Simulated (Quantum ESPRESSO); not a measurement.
A user runs Quantum ESPRESSO on a (111) slab of SnO (cut from a parent of space group no. 129; 16 atoms in the cell) and asks whether the run is sound. The aim is a self-consistent single point with DFT, PBE, plane waves, GBRV 1.5 ultrasoft (PBE) pseudopotentials.

Cell that was meant: a = 5.3125 Å, b = 6.1059 Å, c = 20.3328 Å, α = 90.00°, β = 90.00°, γ = 64.21°.

Part of the input:

```fortran
  nat = 16
  ntyp = 2
  ecutwfc = 40
  ecutrho = 80
  occupations = 'smearing'
  smearing = 'marzari-vanderbilt'
  degauss = 0.0073499
```

The program printed (abridged):

```
     Message from routine set_cutoff:
     ecutrho < 4*ecutwfc, are you sure?
     Message from routine setup:
   [... lines left out ...]
        k(    4) = (   0.2500000  -0.1207854   0.0000000), wk =   0.5000000
        k(    5) = (   0.2500000  -0.6039268   0.0000000), wk =   0.5000000
        k(    6) = (  -0.5000000   0.2415707   0.0000000), wk =   0.2500000
        k(    7) = (  -0.5000000   0.4831414   0.0000000), wk =   0.2500000

     Dense  grid:    48459 G-vectors     FFT dimensions: (  30,  36, 120)

     Initial potential from superposition of free atoms

     starting charge     151.9996, renormalised to     160.0000

     negative rho (up, down):  9.312E-02 0.000E+00
     Self-consistent Calculation

     iteration #  1     ecut=    40.00 Ry     beta= 0.30

     negative rho (up, down):  1.321E-02 0.000E+00

     total energy              =   -1532.22340010 Ry
     estimated scf accuracy    <       6.99281415 Ry

     iteration #  2     ecut=    40.00 Ry     beta= 0.30

     negative rho (up, down):  2.107E-02 0.000E+00

     total energy              =   -1532.63637838 Ry
     estimated scf accuracy    <       2.66190027 Ry

     iteration #  3     ecut=    40.00 Ry     beta= 0.30

     negative rho (up, down):  3.417E-02 0.000E+00

     WARNING: integrated charge=   160.00033094, expected=   160.00000000

     total energy              =   -1532.85560232 Ry
     estimated scf accuracy    <       0.58997848 Ry

   [... 11 blocks of this kind left out ...]

     iteration # 15     ecut=    40.00 Ry     beta= 0.30

     negative rho (up, down):  7.386E-02 0.000E+00

     total energy              =   -1532.95487229 Ry
     estimated scf accuracy    <          1.6E-09 Ry

     iteration # 16     ecut=    40.00 Ry     beta= 0.30

     negative rho (up, down):  7.386E-02 0.000E+00
     End of self-consistent calculation

     the Fermi energy is     2.3689 ev

!    total energy              =   -1532.95487227 Ry
     estimated scf accuracy    <          6.1E-10 Ry
     smearing contrib. (-TS)   =       0.00000001 Ry
     internal energy E=F+TS    =   -1532.95487228 Ry

     convergence has been achieved in  16 iterations

     negative rho (up, down):  7.386E-02 0.000E+00

     Forces acting on atoms (cartesian axes, Ry/au):

     atom    1 type  1   force =     0.00000000   -0.08719485    0.01195738
     atom    2 type  1   force =     0.00000000    0.03401773   -0.03216504
     atom    3 type  1   force =     0.00000000    0.02280841   -0.05826315
     atom    4 type  1   force =     0.00000000   -0.01518345   -0.00376753
   [... lines left out ...]
     Total force =     0.190238     Total SCF correction =     0.000077
   [... lines left out ...]

     negative rho (up, down):  7.386E-02 0.000E+00
          total   stress  (Ry/bohr**3)                   (kbar)     P=       88.80
   0.00073290   0.00000000   0.00000000          107.81        0.00        0.00
   0.00000000   0.00054315   0.00004474            0.00       79.90        6.58
   0.00000000   0.00004474   0.00053483            0.00        6.58       78.68

   JOB DONE.
```

Q: Is anything amiss in this input, and did it matter?

A: The run is not sound. The fault is a density cutoff or grid that is too coarse. The density and potential grid has to resolve products of orbitals and any augmentation charge. To fix it, restore the density cutoff. The run converged in 16 iterations without an error; against the sound input the free energy falls by 452 meV/atom, the largest force goes from 2.424 to 2.263 eV/Å and the gap on the mesh goes from 0.691 to 0.676 eV. The signs in the log are the message “ecutrho < 4*ecutwfc, are you sure?” and the large negative density (7.386E-02 at the end, against 3.220E-04 with the sound input). The warnings on the integrated charge don't mark the fault: the sound input gives them too.

The sound input it was made from differs as follows (other fixes are possible):
```diff
-  ecutrho = 80
+  ecutrho = 200
```

With that input, the run converged in 15 iterations: free energy E − TS -20849.6742 eV; top of the valence band (on the code's own zero) 2.27 eV; gap on the k-point mesh 0.69 eV; pressure averaged over the cell with its vacuum 0.14 GPa; largest force (vector length) 2.424 eV/Å (DFT, PBE, plane waves, GBRV 1.5 ultrasoft (PBE) pseudopotentials).

On the sound input: the starting cell comes from a database of computed structures (which also holds hypothetical and non-ambient phases and stackings), without a prior relaxation at this level. The slab is cut from that crystal, and its faces are unrelaxed. Its lattice was rescaled in the plane by a random factor within 2.5 % of one. Spin polarisation is off, though cut faces can carry moments; a gap of a slab can lie between surface states. Forces in this geometry exceed 1 eV/Å.
